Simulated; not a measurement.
# A computed series for CoSi: response to strain

Consider CoSi (space group P2_13, No. 198; a = 4.4307 Å; non-magnetic). Axes: x, y, z lie along the cube axes.

Strains are applied to the cell and any free atomic positions relax; under biaxial strain the out-of-plane vector relaxes too; under stress the whole cell relaxes.

The values are results of an electronic-structure code, PBE, PAW, cutoff 420 eV, spin-orbit coupling left out, not measurements.

Notes on the quantities. energy relative to the base: free energy F; pressure: mean of the normal stresses, compression positive.

```tsv
variant	shortest interatomic distance	space group	energy relative to the base	pressure
base	2.316 Å	P2_13 (No. 198)	0 meV/atom	0.0 GPa
biaxial strain −2.13 %, plane normal [110], relaxed out of plane	2.277 Å	P2_1 (No. 4)	+13 meV/atom	6.4 GPa
isotropic strain +0.56 %	2.325 Å	P2_13 (No. 198)	+2.1 meV/atom	-3.5 GPa
uniaxial strain ε_xx = +5.17 %	2.329 Å	P2_12_12_1 (No. 19)	+27 meV/atom	-9.0 GPa
uniaxial stress, 5 GPa compression along x	2.308 Å	P2_12_12_1 (No. 19)	+2.7 meV/atom	–
```

Beyond what the load breaks, stability against distortions was not tested. Starting moments died away, wholly or in part, for the base; another magnetic solution may exist. All final runs are without spin polarisation.
